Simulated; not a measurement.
The reference is KMgF3 in the cubic perovskite structure (space group Pm-3m, No. 221; a = 3.991 Å). Axes: x, y, z lie along the cube axes.

Modification: biaxial strain −0.95 %, plane normal [111], relaxed out of plane (Cartesian); in-plane vectors clamped, the third vector and the atoms free.

Levels (PAW): PBEsol (420 eV, no spin-orbit coupling); r2SCAN (500 eV, no spin-orbit coupling); HSE06 (420 eV, no SOC).

One geometry, relaxed with PBEsol, under each level:

```csv
level,band gap,lowest conduction level above the VBM at special points,pressure
PBEsol,7.21 eV,Γ 7.21 eV; L 10.02 eV; T 10.32 eV; H₀ 10.32 eV,0.97 GPa
r2SCAN,?,?,?
HSE06,9.64 eV,Γ 9.64 eV; L 12.49 eV; T 12.88 eV,–
```

Give the withheld r2SCAN results.


- r2SCAN, band gap: 8.33 eV
- r2SCAN, lowest conduction level above the VBM at special points: Γ 8.33 eV; L 11.07 eV; T 11.40 eV; H₀ 11.40 eV
- r2SCAN, pressure: 0.41 GPa

Single points use the geometry relaxed with PBEsol. Their cutoffs differ, which shifts pressures a little. HSE06 gaps are upper bounds (no full band path). Stability against distortions was not tested. Labels are those of the standard path for the cell's own space group.
